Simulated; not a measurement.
InP (Imm2), PBE with spin-orbit coupling, rigid bands: Condition of this run: uniaxial stress along [110] of 3 GPa (compression positive) (the target of the relaxation). band gap 0.54 eV, N_c = 4.04e17 cm⁻³ and N_v = 8.92e18 cm⁻³ at 300 K, conductivity masses along z (a = (-0.05, 2.89, 2.99) Å; b = (2.89, -0.05, 2.99) Å; c = (2.84, 2.84, 0.00) Å) of 0.0744 mₑ (electrons) and 0.524 mₑ (holes). Take k_BT = 0.02585 eV.

Problem. Find the intrinsic carrier density and the intrinsic Fermi level.

Solution. n_i = √(N_c N_v) exp(−E_g/2k_BT) = 1.90e18 × exp(−10.44) = 5.5e13 cm⁻³. The level lies (k_BT/2) ln(N_v/N_c) = 40 meV from mid-gap (positive towards the conduction band). Each 0.1 eV added to the gap lowers n_i by a factor of 6.9.

Problem. What built-in voltage has an abrupt junction with N_A = 1e16 and N_D = 1e17 cm⁻³, all dopants ionised?

Solution. V_bi = E_g/e − (k_BT/e) ln(N_c N_v/(N_A N_D)) = 0.54 − 0.02585 × 8.19 = 0.33 V. It follows the computed gap one for one.

Problem. What thermal injection velocity √(2k_BT/πm) limits a ballistic channel along the direction named?

Solution. 1.97e7 cm/s for electrons and 7.43e6 cm/s for holes, a ratio of √(m_h/m_e) = 2.65, for dilute carriers.

Rigid, parabolic bands with the computed gap; masses take one relaxation time for all states. Geometry: cell and atoms relaxed with PBEsol.
